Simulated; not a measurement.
## Ge: response to strain

Take Ge in the diamond structure (space group Fd-3m, No. 227) as the base.

```
CELL_PARAMETERS angstrom
      0.00000     2.88084     2.88084
      2.88084     0.00000     2.88084
      2.88084     2.88084     0.00000
ATOMIC_POSITIONS crystal
  Ge 0.00000 0.00000 0.00000
  Ge 0.25000 0.25000 0.25000
```

Cartesian axes are those of the cell as printed.

Strains are applied to the cell and any free atomic positions relax.

Level of theory: PBE (PAW; 420 eV plane waves; no spin-orbit coupling).

Candidates:
(a) tensor shear ε_xy = +1.71 %
(b) tensor shear ε_xy = +1.43 %
(c) tensor shear ε_xy = +1.14 %
(d) tensor shear ε_xy = +2.00 %

Notes on the quantities. energy relative to the base: free energy F.

Q: Order them by energy relative to the base, lowest first.

A: (c) tensor shear ε_xy = +1.14 % (+2.0 meV/atom), (b) tensor shear ε_xy = +1.43 % (+3.2 meV/atom), (a) tensor shear ε_xy = +1.71 % (+4.6 meV/atom), (d) tensor shear ε_xy = +2.00 % (+6.3 meV/atom)

No phonon test of stability was made.
